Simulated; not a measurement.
**OH on the 1x1 (0001) surface of corundum (cut with top plane Al), one in a 1x1 cell, started at the site 'over Al at depth 1.0 Å'**

Host crystal: corundum, with a band gap (PBE, scalar-relativistic without spin-orbit coupling).

All values below come from r2SCAN, at the PBE geometry and the start's symmetry (plane waves to 500 eV, PAW).

Set-up: 22 atoms, 6.7 Å thick at the start under the adsorbate (thin: gaps and levels are the slab's own); mesh 6x6x1; 0.01 eV smearing; dipole correction on; single point; no symmetry held, on the structure that PBE left; spin-polarised, ending with about 1.0 μB a cell, a value that depends on the mesh; orders that need a larger cell were not tried, no spin-orbit, no U, no dispersion correction. The slab shows no gap over 0.04 eV on its mesh. The program's check for a lower electronic state was not made. At the end it is bonded to Al. In PBE it is, or lies within 0.03 eV of, the lowest of the starts that converged; the order may differ at this level.

```json
{
 "adsorption energy against H2O(g) − ½ H2(g) at the same level": "0.99 eV",
 "work_function_of_the_top_face": "7.45 eV",
 "change_of_the_step_from_the_bottom_to_the_top_vacuum_level_against_the_clean_slab": "0.85 eV",
 "height of the binding atom over the mean of the host atoms within 0.3 Å of the top one": "174.4 pm",
 "nearest_host_atoms_of_the_binding_atom": "Al at 1.74 Å, O at 2.93 Å, O at 2.94 Å",
 "caution": "the clean host was not checked against rearrangement in a larger or rattled cell",
 "note": "in the relaxation the adsorbate left its starting site by 2.7 Å",
 "cost": "around 13 core-minutes (rough)"
}
```

A negative adsorption energy means that the adsorbate is more stable on the surface than in its reference.
